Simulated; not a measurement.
A 95-atom cell of Ni on the Al site + N vacancy in wurtzite AlN, charge −1, off equilibrium (a step of a relaxation). The numbers are results of PBE, PAW (plane waves to 420 eV), not measurements. 2×2×2 shifted k-points, spin-polarised from a moment of 1 μB. The relaxation began from the geometry relaxed at the charge before, with small random moves.

```
95
Lattice="9.391 0.000 0.000 0.000 10.844 0.000 0.000 0.000 10.036" Properties=species:S:1:pos:R:3 pbc="T T T"
Ni     0.037     1.790     5.027
Al    -0.018     3.626     2.318
Al     1.549     0.926     2.483
Al     1.650     4.543     5.004
N     -0.009     1.829     1.898
N      1.599     0.908     4.356
N      1.582     4.536     1.885
Al    -0.001     1.787     9.990
Al    -0.012     3.589     7.501
Al     1.600     0.878     7.526
Al     1.582     4.525    10.013
N      0.008     1.855     6.966
N      0.006     3.622     9.442
N      1.573     0.904     9.419
N      1.539     4.542     6.931
Al    -0.002     7.236     5.009
Al     0.008     9.042     2.493
Al     1.562     6.333     2.494
Al     1.573     9.930     4.975
N      0.000     7.226     1.906
N      0.000     9.033     4.403
N      1.547     6.328     4.439
N      1.564     9.938     1.901
Al     0.004     7.232    10.028
Al     0.003     9.041     7.521
Al     1.567     6.346     7.524
Al     1.569     9.937    10.014
N     -0.002     7.232     6.922
N     -0.002     9.033     9.424
N      1.569     6.320     9.430
N      1.574     9.937     6.917
Al     3.102     1.796     5.021
Al     3.147     3.640     2.487
Al     4.698     0.901     2.497
Al     4.696     4.528     5.005
N      3.135     1.804     1.892
N      3.125     3.603     4.371
N      4.703     0.906     4.406
N      4.693     4.518     1.904
Al     3.136     1.799    10.022
Al     3.144     3.606     7.525
Al     4.702     0.893     7.514
Al     4.695     4.522    10.019
N      3.168     1.819     6.910
N      3.138     3.619     9.430
N      4.697     0.906     9.421
N      4.694     4.521     6.917
Al     3.136     7.242     5.005
Al     3.132     9.036     2.498
Al     4.696     6.324     2.495
Al     4.702     9.943     5.005
N      3.133     7.222     1.900
N      3.129     9.041     4.408
N      4.695     6.320     4.409
N      4.701     9.935     1.903
Al     3.131     7.232    10.024
Al     3.134     9.033     7.516
Al     4.698     6.324     7.514
Al     4.697     9.937    10.026
N      3.131     7.227     6.912
N      3.135     9.036     9.431
N      4.702     6.321     9.430
N      4.701     9.934     6.912
Al     6.266     1.840     5.020
Al     6.280     3.626     2.476
Al     7.803     0.870     2.486
Al     7.717     4.559     5.039
N      6.261     1.807     1.899
N      6.283     3.582     4.400
N      7.810     0.885     4.359
N      7.828     4.547     1.931
Al     6.258     1.805    10.021
Al     6.256     3.609     7.519
Al     7.832     0.920     7.529
Al     7.823     4.523    10.010
N      6.295     1.809     6.910
N      6.261     3.621     9.430
N      7.824     0.903     9.418
N      7.861     4.517     6.940
Al     6.260     7.239     5.004
Al     6.268     9.043     2.494
Al     7.831     6.334     2.497
Al     7.828     9.944     5.043
N      6.269     7.229     1.907
N      6.265     9.038     4.412
N      7.870     6.318     4.417
N      7.831     9.945     1.896
Al     6.263     7.229    10.024
Al     6.264     9.034     7.517
Al     7.827     6.346     7.519
Al     7.832     9.937    10.020
N      6.268     7.228     6.920
N      6.258     9.036     9.428
N      7.827     6.328     9.435
N      7.831     9.933     6.916
```

Q: Which atoms (counted from 1) feel the largest forces, and how much energy is released by the end of this relaxation?

A: 
```tsv
atom	Fx	Fy	Fz	size (eV/Å)
Al67	2.37	-1.15	-0.20	2.64
Al4	-2.08	-1.13	0.14	2.38
Al2	0.67	-0.14	2.14	2.25
N12	0.24	-1.37	1.65	2.16
Al64	1.21	-1.55	-0.71	2.09
N6	1.53	-1.25	0.07	1.97
```
Relaxation lowers the energy by 1.92 eV.
